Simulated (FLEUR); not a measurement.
```xyz
1
Lattice="0.0000 2.0339 2.0339 2.0339 0.0000 2.0339 2.0339 2.0339 0.0000" Properties=species:S:1:pos:R:3 pbc="T T T"
Au     0.0000     0.0000     0.0000
```

Method of the run: FLEUR with PBEsol, all-electron FLAPW (FLEUR), scalar-relativistic valence.

The set-up and first iterations of a FLEUR log for Au (Fm-3m, 1 atom in the cell):

```
      Welcome to FLEUR        (www.flapw.de)
      MaX-Release 8.1          (www.max-centre.eu)

 ========== k-point set info ==========
 Selected k-point list: default-1
 k-point list type: mesh
 5 x 5 x 5
 Number of k points: 10

 ------------Calculation Setup---------------------------
           1           2           5          10
 Number of basis functions:           53
 Iteration:     1   Distance:      17.17213234 me/bohr^3
 Iteration:     2   Distance:      15.48317973 me/bohr^3
 Iteration:     3   Distance:       7.53046507 me/bohr^3
 Iteration:     4   Distance:       3.07455892 me/bohr^3
 Iteration:     5   Distance:       2.58327905 me/bohr^3
```

Task: How does the run end?

Result: The run ended unconverged after 80 iterations. It gives no final result for the task that was set. The band gaps printed below are artefacts of the coarse k-mesh, since gold is a metal, and "finished successfully" only means that the program stopped normally. The log goes on:

```
   [... 71 lines left out ...]
 Iteration:    77   Distance:       0.19641336 me/bohr^3
 Iteration:    78   Distance:       0.19646085 me/bohr^3
 Iteration:    79   Distance:       0.39544922 me/bohr^3
 Iteration:    80   Distance:       0.39112831 me/bohr^3
 Run finished successfully
 Stop message:
   all done

[file out, last iteration]
             iter=     80
[...]
          total density-effective poten   -3.3588118393E+04
          total charge density-energy d   -3.6024633844E+02
 Updated energy parameters for spin:           1
[...]
 fermi energy and band-weighting factors:

[...]
FERMIE:
          first approx. to ef    (T=0)  :   0.326570 htr   (energy of the highest occ. eigenvalue)
          number of occ. states  (T=0)  :         87
          first approx. to seigv (T=0)  :  -7.880371 htr
          sum of weights of occ. states :   8.520000
          sum of semicore charge        :   0.000000 e
FERHIS:  Fermi-Energy by histogram:
          bandgap                     :   0.107394 htr
          charge neutrality (T=0)     :   0.040000    (zero if the highest occ. eigenvalue is "entirely" occupied)
          no eigenvalues within 8 tkb of ef reverts to the t=0 k method.
   [... lines left out ...]
 Direct bandgap for spin            1 :   0.13853045995217461       Htr
 ---->    free energy=                    -19042.6064833978 htr
   [... lines left out ...]
 ***** TOTAL FORCES ON ATOMS *****
 TOTAL FORCE FOR ATOM TYPE=  1  X=  0.000   Y=  0.000   Z=  0.000
                       FX_TOT= 0.000000 FY_TOT= 0.000000 FZ_TOT= 0.000000
No new postions, force convergence required= 0.00001; max force distance= 0.00000
---->    distance of charge densities for spin  1                 it=   80:     0.391128 me/bohr**3
GENERALIZED ANDERSON MIXING: alpha=   0.05000 History-length=9
     ******* it= 80  is completed********
```

The starting cell has typed, rounded lattice constants, without a prior relaxation at this level. Its lattice was rescaled by up to half a per cent. Spin-orbit coupling is off. Values depend on the basis (sphere radii, cutoffs, local orbitals), which need not be converged.

The run was DFT, PBEsol, all-electron FLAPW (FLEUR), scalar-relativistic valence. Main settings of its input:

```
key                            value
--------------------  --------------
Kmax                     2.68 1/bohr
GmaxXC                    9.4 1/bohr
xcFunctional                    PBEs
jspins                             1
l_soc                              F
mode                            hist
fermiSmearingEnergy   0.00367493 Htr
mesh (inpgen div1-3)           5 5 5
inpgen gamma flag              false
Gmax                      9.4 1/bohr
numbands                           0
maxIterBroyd                      15
```
